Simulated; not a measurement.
A bare Re wire along [11-20], 7 atoms a period, stretched and compressed along its axis from its relaxed period of 2.631 Å, atoms relaxed at each length.

Calculation: PBE (plane waves to 420 eV, PAW). Mesh 1×1×22. No spin polarisation, so a magnetic state wasn't tested. Periodic along z alone, with about 11 Å of vacuum beside it. An idealised model, cut from the bulk lattice. Only distortions within the start's symmetry and period were free. Values not marked SOC lack spin–orbit coupling. Buckling under compression is shut out by symmetry and the short period. Energies are free energies at a Fermi–Dirac width of 0.05 eV, from the unstrained cell.

| strain (%) | energy (meV a period) | axial force (nN) |
|---|---|---|
| -3.0 | +129 | -5.41 |
| -1.5 | +36 | -2.55 |
| 0.0 | 0 | 0.00 |
| +1.5 | +36 | +2.76 |
| +3.0 | +124 | +4.01 |
| +6.0 | +294 | +4.23 |
